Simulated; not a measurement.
Antiferromagnetic (type II) rock-salt FeO was calculated with rVV10 (plane waves, PAW).

Run with plane-wave cutoff 500 eV, 16×16×16 k mesh, Fermi–Dirac smearing 0.05 eV, spin-polarised with opposed moments, scalar-relativistic PAW data made under PBE.

Cell (relaxed at this level):

```cif
data_Fe2O2
_chemical_formula_sum 'Fe2 O2'
_space_group_name_H-M_alt 'P 1'
_space_group_IT_number 1
_cell_length_a 5.72206
_cell_length_b 5.72206
_cell_length_c 5.72206
_cell_angle_alpha 29.210
_cell_angle_beta 29.210
_cell_angle_gamma 29.210
loop_
_space_group_symop_operation_xyz
  'x, y, z'
loop_
_atom_site_label
_atom_site_type_symbol
_atom_site_fract_x
_atom_site_fract_y
_atom_site_fract_z
_atom_site_occupancy
Fe1 Fe 0.00000 0.00000 0.00000 1
Fe2 Fe 0.50000 0.50000 0.50000 1
O1 O 0.25000 0.25000 0.25000 1
O2 O 0.75000 0.75000 0.75000 1
```

Task: Predict the magnetic moment (largest site, within a sphere).

Result: 
magnetic moment (largest site, within a sphere): 3.25 μB

The run finds no gap.

Moments are spin moments.

It cost roughly 2.9 core-minutes of CPU time.
